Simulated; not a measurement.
Pressure series in CaCd2P2

Consider CaCd2P2 (space group P-3m1, No. 164).

```yaml
crystal:
  lattice:
    - [4.24679, 0.00000, 0.00000]
    - [-2.12340, 3.67783, 0.00000]
    - [0.00000, 0.00000, 6.92928]
  atoms:
    - { symbol: Ca, position: [0.00000, 0.00000, 0.00000] }
    - { symbol: Cd, position: [0.33333, 0.66667, 0.63820] }
    - { symbol: Cd, position: [0.66667, 0.33333, 0.36180] }
    - { symbol: P, position: [0.66667, 0.33333, 0.76115] }
    - { symbol: P, position: [0.33333, 0.66667, 0.23885] }
```

Cell and atoms are relaxed at each pressure.

Method: PBEsol, PAW, cutoff 420 eV, no SOC.

Computed cases, in order: pressure −2 GPa; pressure −1 GPa; 0 GPa (base); pressure 3 GPa; pressure 7 GPa; pressure 15 GPa; pressure 30 GPa; pressure 50 GPa; pressure 75 GPa; pressure 100 GPa.

Between which two neighbouring cases does the gap turn between direct and indirect?

Between pressure 3 GPa (1.02 eV, direct at Γ) and pressure 7 GPa (1.14 eV, indirect, Γ → M). The whole series: pressure −2 GPa: 0.77 eV, direct at Γ; pressure −1 GPa: 0.83 eV, direct at Γ; 0 GPa (base): 0.88 eV, direct at Γ; pressure 3 GPa: 1.02 eV, direct at Γ; pressure 7 GPa: 1.14 eV, indirect, Γ → M; pressure 15 GPa: 1.11 eV, indirect, Γ → L; pressure 30 GPa: 0.86 eV, indirect, Γ → L; pressure 50 GPa: 0.59 eV, indirect, Γ → L; pressure 75 GPa: 0.32 eV, indirect, Γ → L; pressure 100 GPa: 0.08 eV, indirect, Γ → L.

Load acts through the strain it causes; cell and atoms are relaxed under it. Stability against distortions was not tested. No other phases were tried under pressure. A zero or small gap of CaCd2P2 under pressure 100 GPa can be the functional's error rather than a property of the material.
